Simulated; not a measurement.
## A computed series for PbTiO3: carrier doping

Base system: PbTiO3 in the cubic perovskite structure (space group Pm-3m, No. 221; a = 3.966 Å).

Carriers are added at fixed cell with a uniform background; the Fermi–Dirac width is that of 300 K.

Level of theory: Kohn–Sham DFT with the PBE functional, run with PAW and 420 eV plane waves, scalar-relativistic without spin-orbit coupling.

Notes on the quantities. Fermi level from band edge: Fermi level relative to the doped band's edge (positive inside the band; to 0.05 eV).

| change | Fermi level from band edge | gap between the host's bands |
|---|---|---|
| undoped | – | 1.66 eV |
| electrons 2.0×10^21 cm⁻³ | +0.15 eV | 1.86 eV |
| electrons 3.0×10^21 cm⁻³ | +0.15 eV | 1.96 eV |
| electrons 5.0×10^21 cm⁻³ | +0.25 eV | 2.16 eV |
| electrons 1.0×10^22 cm⁻³ | +0.50 eV | 2.46 eV |
| holes 2.0×10^21 cm⁻³ | +0.30 eV | 1.68 eV |
| holes 3.0×10^21 cm⁻³ | +0.35 eV | 1.70 eV |
| holes 5.0×10^21 cm⁻³ | [?] | [?] |
| holes 1.0×10^22 cm⁻³ | +0.55 eV | 1.78 eV |

Question: Complete the table.

Answer: 
- holes 5.0×10^21 cm⁻³, Fermi level from band edge: +0.40 eV
- holes 5.0×10^21 cm⁻³, gap between the host's bands: 1.72 eV

Carriers are added with a uniform compensating background; total energy and stress of such cells depend on the potential's zero and are not compared; many-body gap narrowing is missing at this level. With Pb present, leaving out spin-orbit coupling can change the band edges. Whether these cells are dynamically stable was not tested. The final runs are not spin-polarised. Many cubic perovskites are stable only at high temperature; tilts and polar distortions were not tested. This is not the structure that PbTiO3 has at room temperature and ambient pressure.
